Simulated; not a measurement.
**Short convergence ladders for TiC (Fm-3m, 2 atoms in the cell)**

```xyz
2
Lattice="0.0000 2.1585 2.1585 2.1585 0.0000 2.1585 2.1585 2.1585 0.0000" Properties=species:S:1:pos:R:3 pbc="T T T"
Ti     0.0000     0.0000     0.0000
C      2.1585     2.1585     2.1585
```

Base method: PBE (plane waves, PAW).

Base settings: basis.ecutwfc = 30.9 Ry; kpoints.mp_grid.grid = 13 13 13; hamiltonian.xc = pbe; hamiltonian.pseudopotentials = {kind: paw} (the program's default PAW files); scf.occupations.method = fermi_dirac; scf.occupations.width = 0.0073 Ry.

The count of work is k-points × plane waves × bands × iterations; it is no time. Core times come from one kind of shared machine, to one figure; runs under 30 s give none.

**Zone-centre phonons against the mesh**

In this ladder: phonons.method = dfpt.

Frequencies are those of the unrelaxed cell, without the LO-TO term of polar crystals.

Only quantities that move along the ladder and can be compared are tabulated.

| kpoints.mp_grid.grid | highest zone-centre frequency (cm⁻¹) |
|---|---|
| 4 4 4 | 488.4 |
| 5 5 5 | 427.9 |
| 7 7 7 | 519.6 |
| 8 8 8 | 530.5 |
| 10 10 10 | 522.7 |
| 16 16 16 | 524.9 |
| 19 19 19 | 524.4 |
| 24 24 24 | 524.9 |
| 30 30 30 | 524.5 |

Coarsest kpoints.mp_grid.grid that holds the highest zone-centre frequency within 10 cm⁻¹ of the last step, with all finer ones: 7 7 7; the step before is off by 97 cm⁻¹.

**The size of a vacancy's supercell**

On TiC (Fm-3m, 8 atoms in the cell), and larger cells.

Steps: 2 x 2 x 1 supercell, one C atom taken out, nothing relaxed; 2 x 2 x 2 supercell, one C atom taken out, nothing relaxed; and so on, with the mesh thinned in proportion.

Only quantities that move along the ladder and can be compared are tabulated.

```csv
atoms,energy of the cell with the vacancy less the whole one (holds the removed atom on the program's zero: only its change counts) (eV),count of work / last,core time / last (rough)
8,252.267,0.40,–
16,252.165,0.17,–
24,252.181,1.4,1
36,252.115,2.4,2
54,252.076,1.0,1
```

Smallest size that holds the energy of the cell with the vacancy less the whole one (holds the removed atom on the program's zero: only its change counts) within 0.05 eV: not settled: the last two steps still differ by 0.039 eV, over half the tolerance, so the ladder does not show it.

On the base run: the starting cell has typed, rounded lattice constants, without a prior relaxation at this level. Its lattice was rescaled by up to half a per cent. Spin polarisation is off.

Left out of this page: 1 run of the series outside the window shown, repeating another row's setting, or not comparable; 1 run of the series stopped by limits of time or memory.

Keys are those of the program.
